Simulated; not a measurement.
PBE against PBEsol: hypothetical Fddd WSi2, pressure 0.7 GPa

The reference is WSi2 (space group Fddd, No. 70; a = 4.591 Å, b = 7.948 Å, c = 8.973 Å; a hypothetical phase, not in the database extracts checked).

(Cell as relaxed with PBE.)

Levels (PAW): PBE (420 eV, no spin-orbit coupling); PBEsol (420 eV, no spin-orbit coupling).

Each level relaxes its own structure.

| base | PBE | PBEsol |
|---|---|---|
| volume per atom | 13.64 Å³ | 13.33 Å³ |
| band gap | zero | zero |

Modification: cell and atoms relaxed at a pressure of 0.7 GPa.

```
quantity              PBE  PBEsol
---------------  --------  ------
volume per atom  13.60 Å³     ___
band gap             zero     ___
```

**Question.** Predict the PBEsol column.

**Answer.** 
- volume per atom, PBEsol: 13.29 Å³
- band gap, PBEsol: zero

PBE's volume per atom lies 0.31 Å³ above PBEsol's (2.3 %); the two agree on the band gap. Neither level is exact; PBEsol is the comparison here, not a measurement.

Load acts through the strain it causes; cell and atoms are relaxed under it. Stability against distortions was not tested. The final runs are not spin-polarised.
